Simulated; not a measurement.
End structure of the (100) surface of silicon, 3x1 monohydride and dihydride rows (bottom of the slab: dihydride, held):

```yaml
crystal:
  lattice:
    - [11.60362, 0.00000, 0.00000]
    - [0.00000, 3.86787, 0.00000]
    - [0.00000, 0.00000, 28.00000]
  atoms:
    - { symbol: Si, position: [0.16667, 0.00000, 0.32372] }
    - { symbol: Si, position: [0.50000, 0.00000, 0.32372] }
    - { symbol: Si, position: [0.83333, 0.00000, 0.32372] }
    - { symbol: Si, position: [0.16667, 0.50000, 0.37256] }
    - { symbol: Si, position: [0.50000, 0.50000, 0.37256] }
    - { symbol: Si, position: [0.83333, 0.50000, 0.37256] }
    - { symbol: Si, position: [0.99889, 0.50000, 0.42074] }
    - { symbol: Si, position: [0.33445, 0.50000, 0.42074] }
    - { symbol: Si, position: [0.66667, 0.50000, 0.42228] }
    - { symbol: Si, position: [0.99743, 0.00000, 0.46906] }
    - { symbol: Si, position: [0.33590, 0.00000, 0.46906] }
    - { symbol: Si, position: [0.66667, 0.00000, 0.47191] }
    - { symbol: Si, position: [0.16667, 0.00000, 0.51493] }
    - { symbol: Si, position: [0.49830, 0.00000, 0.52068] }
    - { symbol: Si, position: [0.83503, 0.00000, 0.52068] }
    - { symbol: Si, position: [0.16667, 0.50000, 0.56215] }
    - { symbol: Si, position: [0.49722, 0.50000, 0.57020] }
    - { symbol: Si, position: [0.83611, 0.50000, 0.57020] }
    - { symbol: Si, position: [0.01002, 0.50000, 0.61574] }
    - { symbol: Si, position: [0.32331, 0.50000, 0.61574] }
    - { symbol: Si, position: [0.66667, 0.50000, 0.61791] }
    - { symbol: Si, position: [0.06279, 0.00000, 0.65918] }
    - { symbol: Si, position: [0.27054, 0.00000, 0.65918] }
    - { symbol: Si, position: [0.66667, 0.00000, 0.66599] }
    - { symbol: H, position: [0.26465, 0.00000, 0.28988] }
    - { symbol: H, position: [0.06868, 0.00000, 0.28988] }
    - { symbol: H, position: [0.59798, 0.00000, 0.28988] }
    - { symbol: H, position: [0.40202, 0.00000, 0.28988] }
    - { symbol: H, position: [0.93132, 0.00000, 0.28988] }
    - { symbol: H, position: [0.73535, 0.00000, 0.28988] }
    - { symbol: H, position: [0.01733, 0.00000, 0.70943] }
    - { symbol: H, position: [0.31600, 0.00000, 0.70943] }
    - { symbol: H, position: [0.77104, 0.00000, 0.69765] }
    - { symbol: H, position: [0.56230, 0.00000, 0.69765] }
```

Model: 34-atom slab, 11.8 Å thick at the start with caps and adatoms (thin: gaps and levels are the slab's own), 2x4x1 mesh, Fermi-Dirac 0.025 eV, dipole correction, single point; on the structure that PBE left under its start's symmetry; no spin, no spin-orbit, no U. It is one candidate, not shown to be the stable structure of the face.

**Question.** Predict the gap of the slab on its k-mesh from HSE06, at the PBE geometry.

**Answer.** 1.77 eV

**Question.** What is the computed highest filled level below the top vacuum level (HSE06, at the PBE geometry)?

**Answer.** 5.38 eV
